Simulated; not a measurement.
**LaWN3 (space group R-3c, No. 167; a cell from a computed database, its experimental status unchecked)**

```cif
data_La2N6W2
_chemical_formula_sum 'La2 W2 N6'
_space_group_name_H-M_alt 'P 1'
_space_group_IT_number 1
_cell_length_a 5.58396
_cell_length_b 5.58396
_cell_length_c 5.58396
_cell_angle_alpha 60.587
_cell_angle_beta 60.587
_cell_angle_gamma 60.587
loop_
_space_group_symop_operation_xyz
  'x, y, z'
loop_
_atom_site_label
_atom_site_type_symbol
_atom_site_fract_x
_atom_site_fract_y
_atom_site_fract_z
_atom_site_occupancy
La1 La 0.75000 0.75000 0.75000 1
La2 La 0.25000 0.25000 0.25000 1
W1 W 0.00000 0.00000 0.00000 1
W2 W 0.50000 0.50000 0.50000 1
N1 N 0.30057 0.75000 0.19943 1
N2 N 0.69943 0.25000 0.80057 1
N3 N 0.19943 0.30057 0.75000 1
N4 N 0.80057 0.69943 0.25000 1
N5 N 0.75000 0.19943 0.30057 1
N6 N 0.25000 0.80057 0.69943 1
```

Level of theory: PBEsol, PAW, 420 eV (spin-orbit coupling left out). k-mesh 10×10×10 (Γ-centred); smearing 0.05 eV (Fermi–Dirac).

| Item | Value |
|---|---|
| Volume per atom | 12.47 Å³ |
| Density | 9.71 g/cm³ |
| Band gap | zero |
| Total energy | -3511.772 eV/atom (σ→0; compares only within this code and set-up) |

Spin-orbit coupling, missing from the scalar runs, can matter with W. Whether these cells are dynamically stable was not tested. All final runs are without spin polarisation. The relaxation kept the centrosymmetric R-3c structure, with W at the centre of its octahedra. LaWN3 is known as a polar R3c perovskite, in which W moves off centre and a gap opens, so the zero gap here belongs to the nonpolar cell at PBEsol and not to the known material.
